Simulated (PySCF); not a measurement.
PySCF 2.14.0, BP86/def2-svp, df: In(F)(Me)2(NH3) (N.[CH3][In]([CH3])[F]), 14 atoms. The geometry is a generated start, not checked to be a minimum at this level.

```
Property                                            Result
-------------------------  -------------------------------
task                                                energy
method                                                bp86
basis                                             def2-svp
two-electron scheme                        density fitting
mol.max_memory                                     3000 MB
mf.max_cycle                                           100
mf.init_guess                              minao (default)
mf.DIIS                                    CDIIS (default)
mf.conv_tol                                1e-09 (default)
mf.grids.level                                 3 (default)
effective core potentials  those of the basis set, past Kr
basis functions                                        127
grid points                                         166552
```

```xyz
14

In    -0.2688     0.4137     0.2897
F      0.7063     2.0685    -0.3404
C      0.6172    -0.1989     2.2412
H      0.9010     0.6959     2.7873
H      1.5018    -0.8007     2.0454
H     -0.0971    -0.7744     2.8230
C     -2.1683     0.1756    -0.8520
H     -2.5865     1.1592    -1.0498
H     -2.8780    -0.4176    -0.2822
H     -1.9516    -0.3197    -1.7945
N      1.3547    -0.5034    -1.2860
H      1.8267    -1.4030    -1.2727
H      2.0324     0.2292    -1.0848
H      1.0103    -0.3245    -2.2242
```

One run each on 2 threads, 1 BLAS thread. Values of diis_space tried: 3, 5, 8 (default), 12, 20.

Which value of diis_space needs the fewest Fock builds, and what happens away from it?

Fewest Fock builds, within one of each other: 8 (default) with 15, 12 with 15, 20 with 15. The count rises to 26 at 3. All converge to one solution.

```json
[
 {"diis_space": "3", "Fock builds": "26", "end": "same solution"},
 {"diis_space": "5", "Fock builds": "17", "end": "same solution"},
 {"diis_space": "8 (default)", "Fock builds": "15", "end": "same solution"},
 {"diis_space": "12", "Fock builds": "15", "end": "same solution"},
 {"diis_space": "20", "Fock builds": "15", "end": "same solution"}
]
```
